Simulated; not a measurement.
## (Zr,Ce)O2: Ce$_{3}$ZrO$_{8}$

A 24-atom cell of (Zr,Ce)O2 started in the monoclinic (baddeleyite) structure, site fractions Zr 0.250, Ce 0.750, short-range order +0.05 among the nearest mixed sites of the first mixed sublattice (0 is random, a negative value favours unlike neighbours), space group P-1 at the end, its cell sheared by up to 10° against the end member's.

Values marked by level come from PBE (plane waves to 420 eV, PAW); HSE06 (plane waves to 420 eV, PAW). Geometries and values that name no level are of the first. Scalar-relativistic, without spin–orbit coupling; the runs are not spin-polarised; PBE gaps are too small against experiment; cerium has no Hubbard term. Its k-point mesh 2×4×4, Fermi–Dirac width 0.01 eV. HSE06 ran on meshes of its own (2×3×3); its edges and gaps are taken over the mesh and over extra points off it, mostly where PBE has its edges.

```
Property                                                                                                                                                                                                                             Value
--------------------------------------------------------  --------------------------------------------------------------------------------------------------------------------------------------------------------------------------------
volume per atom                                                                                                                                                                                                                   13.23 Å³
Ce–O bonds (within 1.22 times the sum of covalent radii)                                                                                                                                      2.365 Å on average, from 2.254 to 2.483 (48)
O–Zr bonds (within 1.22 times the sum of covalent radii)                                                                                                                                      2.318 Å on average, from 2.076 to 2.665 (16)
check of the structure type                               not passed: over a tenth of the atoms count other neighbours than the ideal type within 1.2 times their shortest bond (scaled by covalent radii), so no mixing enthalpy is given
PBE gap over the mesh and listed points off it                                                                                                                                                                                     1.88 eV
HSE06 gap (2×3×3 mesh)                                                                                                                                                                                                             3.46 eV
```

```
CELL_PARAMETERS angstrom
     10.82409     0.07248    -0.71156
      0.03520     5.39115    -0.00646
      0.34935    -0.00847     5.42025
ATOMIC_POSITIONS crystal
  Ce 0.12296 0.50430 0.74930
  Ce 0.62770 0.49486 0.74758
  Ce 0.37704 0.49570 0.25070
  Ce 0.87230 0.50514 0.25242
  Ce 0.37658 0.99694 0.75088
  Zr 0.87351 0.00126 0.76116
  Ce 0.12342 0.00306 0.24912
  Zr 0.62649 0.99874 0.23884
  O  0.98487 0.23326 0.96733
  O  0.49459 0.25935 0.97851
  O  0.51513 0.76674 0.03267
  O  0.00541 0.74065 0.02149
  O  0.48746 0.71960 0.52901
  O  0.98186 0.78206 0.52980
  O  0.01254 0.28040 0.47099
  O  0.51814 0.21794 0.47020
  O  0.25794 0.74924 0.99495
  O  0.76226 0.75949 0.95456
  O  0.24206 0.25076 0.00505
  O  0.73774 0.24051 0.04544
  O  0.26071 0.25005 0.50563
  O  0.76920 0.24491 0.54770
  O  0.23929 0.74995 0.49437
  O  0.73080 0.75509 0.45230
```
